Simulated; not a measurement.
A structure of WSe2 on WSe2 (WSe2 trigonal-prismatic (1H); facing atoms over hollows or bridges) off equilibrium:

```xyz
6
Lattice="3.2855 0.0000 0.0000 -1.6427 2.8453 0.0000 0.0000 0.0000 28.0200" Properties=species:S:1:pos:R:3 pbc="T T T"
Se     1.6427     0.9484     9.0000
W      0.0000     1.8969    10.6800
Se     1.6427     0.9484    12.3600
Se     0.0000     0.9484    15.6600
W      1.6427     1.8969    17.3400
Se     0.0000     0.9484    19.0200
```

Calculation: PBE+D3(BJ) (plane waves to 420 eV, PAW). Spin–orbit coupling is left out. Its k-point mesh 12×12×1, Fermi–Dirac width 0.01 eV. A dipole correction is on.

**Question.** What forces act on the atoms (eV/Å, in the order given)?

**Answer.** 
```json
[
 {"atom": "Se1", "Fx": "0.000", "Fy": "0.003", "Fz": "-0.071"},
 {"atom": "W2", "Fx": "0.000", "Fy": "0.000", "Fz": "0.034"},
 {"atom": "Se3", "Fx": "0.000", "Fy": "-0.003", "Fz": "0.100"},
 {"atom": "Se4", "Fx": "0.000", "Fy": "-0.003", "Fz": "-0.100"},
 {"atom": "W5", "Fx": "0.000", "Fy": "0.000", "Fz": "-0.034"},
 {"atom": "Se6", "Fx": "0.000", "Fy": "0.003", "Fz": "0.071"}
]
```
